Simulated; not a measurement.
**Defect calculation: Gd on the Zr site + O vacancy in metastable polar orthorhombic ZrO2**

Method: PBE, PAW (plane waves to 420 eV). A supercell of 96 sites (2×2×2 repeats of a cell of 12 atoms) was used; the energies come from a 2×2×2 shifted sampling of its zone. Sites at the start: the Zr site; O(1) 2.04 Å away. Charged cells carry a point-charge image correction with potential alignment at far atoms. Dielectric constants: PBE linear response of the host. A cell of this size leaves errors of a few tenths of an eV.  Spin–orbit coupling is left out, and no Hubbard U is applied to the open shells. Each state is the lowest found from its start.

The name describes the start; the neighbours show where the atoms ended.

Charges with a result: +1, 0. Others weren't obtained, and one of them could lie lower, also by skipping a charge.

```json
[
 {"charge": "+1", "moment (μB)": "7.0", "point group": "C1", "largest move off a lattice site (Å)": "0.37", "neighbours of the last Gd atom of the defect at the end (Å)": "O 2.22, O 2.28, O 2.29, O 2.29, O 2.31, O 2.38, O 2.86", "image correction with alignment (eV)": "0.07"},
 {"charge": "0", "moment (μB)": "8.0", "point group": "C1", "largest move off a lattice site (Å)": "0.19", "neighbours of the last Gd atom of the defect at the end (Å)": "O 2.25, O 2.29, O 2.30, O 2.33, O 2.38, O 2.39, O 2.97", "image correction with alignment (eV)": "0.00"}
]
```

Point groups are those of the whole cell at tolerances of 0.03 and 0.1 Å ("near" where only the looser one holds); none is given for unsettled states.

Starting moments that weren't kept: charge 0 began with 6 μB and ended with 8.0.

Transition levels above the valence-band maximum: ε(+1/0) = 2.77 eV. On the lower envelope of the bound states, inside the gap: (+1/0) at 2.77 eV.

Flagged in the runs: a host whose relaxation on this sampling wasn't shown to rest, a strain field that reaches the edge of the cell.

All states together cost about 5 core-hours (a rough figure).
